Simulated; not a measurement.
```
CELL_PARAMETERS angstrom
      3.88986     0.00000     0.00000
     -1.94493     3.36872     0.00000
      0.00000     0.00000    28.68421
ATOMIC_POSITIONS crystal
  Al 0.00000 0.00000 0.00027
  P  0.00000 0.00000 0.08367
  Al 0.66667 0.33333 0.11131
  P  0.66667 0.33333 0.19449
  Al 0.33333 0.66667 0.22221
  P  0.33333 0.66667 0.30541
  Al 0.00000 0.00000 0.33312
  P  0.00000 0.00000 0.41630
  Al 0.66667 0.33333 0.44420
  P  0.66667 0.33333 0.52760
  Al 0.00000 0.00000 0.55542
  P  0.00000 0.00000 0.63880
  Al 0.66667 0.33333 0.66663
  P  0.66667 0.33333 0.75001
  Al 0.00000 0.00000 0.77784
  P  0.00000 0.00000 0.86122
  Al 0.66667 0.33333 0.88906
  P  0.66667 0.33333 0.97243
```

Level of theory: PBE (plane waves to 420 eV, PAW). No spin–orbit coupling; PBE gaps are too small against experiment. Its k-point mesh 9×9×2, Fermi–Dirac width 0.01 eV.

Q: Which polytype is this, and how does it compare with the cubic form?

A: AlP 9H (hccchhhhh), stacking ACBACACAC, hexagonality 67 %, space group P3m1 (a stacking that need not occur in nature); +2.5 meV/atom against 3C, layer spacing over a = 0.8193 (ideal 0.8165).
